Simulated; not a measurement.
Al vacancy + 1 H in metastable zinc-blende AlN: one set of geometries, relaxed with PBE, evaluated (PAW, plane waves to 420 eV, 500 eV under r2SCAN) with PBE, r2SCAN.

Details: 64-site cell; 2×2×2 shifted k-points; start: the Al site; 1 H on the vacancy's neighbours; charged states image-corrected; the neutral state is a broken-symmetry singlet, its opposed local moments summing to zero (the run started towards the triplet but ended here, so the triplet wasn't compared and may lie lower); charge +1 was run only at a total moment of 1 μB, so its high-spin state (three parallel holes) is untried and may lie lower; not converged in cell size; relaxed from one start, so a lower configuration may exist; flagged in the runs: a doubtful potential alignment.

```tsv
quantity	PBE	r2SCAN
host gap (eV)	3.31	[?]
ε(+1/0) above the VBM (eV)	0.40	[?]
largest moment on one atom at charge +1 (μB)	0.51	[?]
neutral formation energy against fcc Al, H2 molecule in a box (eV)	6.70	[?]
largest moment on one atom at charge 0 (μB)	0.51	[?]
```

Problem. Given the lower rungs, what does r2SCAN give?

Solution. 
- host gap (eV), r2SCAN: 3.92
- ε(+1/0) above the VBM (eV), r2SCAN: 0.84
- largest moment on one atom at charge +1 (μB), r2SCAN: 0.57
- neutral formation energy against fcc Al, H2 molecule in a box (eV), r2SCAN: 7.08
- largest moment on one atom at charge 0 (μB), r2SCAN: 0.58

The program is a first-principles code.
